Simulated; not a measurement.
Cs2SnI6: uniaxial strain ε_xx = +2.98 %

The reference is Cs2SnI6 (space group Fm-3m, No. 225; a = 12.033 Å). Axes: x, y, z lie along the cube axes.

Modification: the cell is stretched by 2.98 % along x with no lateral relaxation; the atoms relax in the strained cell.

Level of theory: PBE, scalar-relativistic without spin-orbit coupling. Γ-centred 5×5×5 mesh, Fermi–Dirac width 0.05 eV.

The energy goes up by 1.2 meV/atom and the band gap increases by 0.02 eV to 0.27 eV. The gap character is still direct at Γ and the valence-band top at Γ (three highest levels, from the VBM) changes from 0.00, 0.00, 0.00 eV to 0.00, -0.09, -0.09 eV. The largest internal atomic displacement amounts to 0.074 Å and the stress (xx, yy, zz, yz, xz, xy; compression positive) comes out as (-0.26, -0.13, -0.13, 0.00, 0.00, 0.00) GPa.

Cost of the whole job for the changed cell (relaxation, final SCF and bands): very roughly 5 core-minutes.

With I present, leaving out spin-orbit coupling can change the band edges. No phonon test of stability was made. The zero or small gap of Cs2SnI6 can change with the level of theory. k-point labels follow each cell's own Brillouin zone.
